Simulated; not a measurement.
The parent structure is PbTe in the rock salt structure (space group Fm-3m, No. 225; a = 6.534 Å).

The values are results of r2SCAN, scalar-relativistic without spin-orbit coupling, not measurements.

Before the change:

| Quantity | Value |
|---|---|
| Valley order | L along ⟨111⟩ 1.09 eV; a point along ⟨110⟩, about 0.5 Å⁻¹ from Γ 1.61 eV; a point along ⟨100⟩, about 0.3 Å⁻¹ from Γ 2.01 eV |

The change: an isotropic linear strain of +1.00 %, atoms relaxed at fixed cell.

Question: How does this affect the valley order?

Answer: The valley order (the lowest conduction-band minima on the path, energy above the VBM, named in the base's zone) becomes L along ⟨111⟩ 1.15 eV; a point along ⟨110⟩, about 0.5 Å⁻¹ from Γ 1.65 eV; a point along ⟨100⟩, about 0.3 Å⁻¹ from Γ 2.05 eV (base: L along ⟨111⟩ 1.09 eV; a point along ⟨110⟩, about 0.5 Å⁻¹ from Γ 1.61 eV; a point along ⟨100⟩, about 0.3 Å⁻¹ from Γ 2.01 eV).

Question: Estimate the effect on the mean gap deformation potential ΔEg/Δln V.

Answer: The mean gap deformation potential ΔEg/Δln V amounts to +1.9 eV.

Question: How does this affect the energy relative to the base?

Answer: The energy grows by 4.0 meV/atom.

Spin-orbit coupling, missing from the scalar runs, can matter with Pb and Te. No phonon test of stability was made.
